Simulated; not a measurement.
## NbN: response to strain

Start from NbN in the rock salt structure (space group Fm-3m, No. 225; a = 4.422 Å; relaxed with 0.1 eV smearing). Axes: x, y, z lie along the cube axes.

Strains are applied to the cell and any free atomic positions relax.

Method: PBE (PAW; 420 eV plane waves; scalar-relativistic without spin-orbit coupling), earlier PAW set.

Candidates:
(a) uniaxial strain ε_yy = −3.38 %
(b) uniaxial strain ε_zz = +3.30 %
(c) isotropic strain −3.01 %

Notes on the quantities. energy relative to the base: free energy F.

Question: Order them by energy relative to the base, lowest first.

Answer: (b) uniaxial strain ε_zz = +3.30 % (+20 meV/atom), (a) uniaxial strain ε_yy = −3.38 % (+29 meV/atom), (c) isotropic strain −3.01 % (+94 meV/atom)

No phonon test of stability was made. All final runs are without spin polarisation.
